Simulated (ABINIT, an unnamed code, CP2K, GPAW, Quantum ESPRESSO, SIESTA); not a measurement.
## One structure in several programs: SrAlGe (P-6m2, 3 atoms in the cell)

Self-consistent single point.

```yaml
crystal:
  lattice:
    - [4.37730, 0.00000, 0.00000]
    - [-2.18865, 3.79085, 0.00000]
    - [0.00000, 0.00000, 4.86887]
  atoms:
    - { symbol: Sr, position: [0.00000, 0.00000, 0.00000] }
    - { symbol: Al, position: [0.66667, 0.33333, 0.50000] }
    - { symbol: Ge, position: [0.33333, 0.66667, 0.50000] }
```

All programs got the same cell, k-point mesh and kind of occupations (in the unnamed code's words: kpoints.mp_grid.grid = 9 9 7; scf.occupations.method = gaussian; scf.occupations.width = 0.2 eV); potentials, basis and cutoffs are each program's usual ones.

```
code                                                                                                                                      model  pressure (GPa)  k-points       cutoff
----------------  -----------------------------------------------------------------------------------------------------------------------------  --------------  --------  -----------
GPAW                                                                                      PBEsol, GPAW PAW datasets PBEsol (made by gpaw-setup)           -3.19        48       550 eV
ABINIT                                                           PBEsol, norm-conserving pseudopotentials (PseudoDojo nc-sr-04 PBEsol standard)           -3.47        48        39 Ha
unnamed                                                                                                         PBEsol, PAW files made with PBE           -3.48        48       420 eV
CP2K                                                                 PBEsol, GPW, DZVP-MOLOPT-SR-GTH basis, GTH-PBE potentials (GTH_POTENTIALS)           -2.09       284  grid 500 Ry
Quantum ESPRESSO                                                                           PBEsol, GBRV 1.5 ultrasoft (PBESOL) pseudopotentials           -3.53        48        50 Ry
SIESTA            GGA PBEsol, numerical atomic orbitals TZP, PseudoDojo PBEsol standard norm-conserving potentials (rewritten from UPF to PSML)            0.21       284  grid 300 Ry
```

The spread over the programs that give each value: pressure within 3.74 GPa.

The starting cell comes from a database of computed structures (which also holds hypothetical and non-ambient phases and stackings), without a prior relaxation at this level. Its lattice was rescaled by a random factor within 2.5 % of one. On the unnamed code's run: In the base run, with a pressure of about -3 GPa the cell is away from its equilibrium volume at this level.

### Question
Why do the programs differ, and what cannot be compared?

### Answer
Differences of this kind can come from the potentials, where these differ, and from what each basis and cutoff leave unconverged. The valence holds different numbers of electrons (GPAW 17, ABINIT 27, the unnamed code 27, CP2K 17, Quantum ESPRESSO 27, SIESTA 27). The zero of total energies and Fermi levels follows the potentials and each program's conventions, so they are not compared here. CP2K and SIESTA use small atom-centred bases, whose incompleteness enters pressures, forces and empty levels differently from a plane-wave cutoff. The unnamed code's pressure is given at a fixed set of plane waves, as the other plane-wave codes print theirs. The programs reduce the same mesh by symmetry to different extents, which changes the work and not the result. In the pressure, CP2K (by 1.39) and SIESTA (by 3.68) lie more than 1 GPa from the median of the plane-wave programs.

Left out of this page: Elk and FLEUR (not drawn, or without a comparable value).

Keys are those of the unnamed code.
